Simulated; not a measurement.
**Pressure series in PbF2**

The parent structure is PbF2 in the fluorite structure (space group Fm-3m, No. 225; a = 5.899 Å).

Cell and atoms are relaxed at each pressure.

All numbers come from PBEsol (PAW; 420 eV plane waves; without spin-orbit coupling).

```tsv
change	density	band gap
base	7.94 g/cm³	4.31 eV
pressure −2 GPa	7.72 g/cm³	4.31 eV
pressure −1 GPa	7.83 g/cm³	4.31 eV
pressure 0.9 GPa	8.03 g/cm³	4.30 eV
pressure 2.1 GPa	8.14 g/cm³	4.30 eV
pressure 4.5 GPa	8.36 g/cm³	4.28 eV
pressure 15 GPa	9.13 g/cm³	4.21 eV
pressure 22.5 GPa	9.58 g/cm³	4.14 eV
pressure 30 GPa	9.97 g/cm³	4.06 eV
```

With Pb present, leaving out spin-orbit coupling can change the band edges. Load acts through the strain it causes; cell and atoms are relaxed under it. Stability against distortions was not tested. No other phases were tried under pressure.
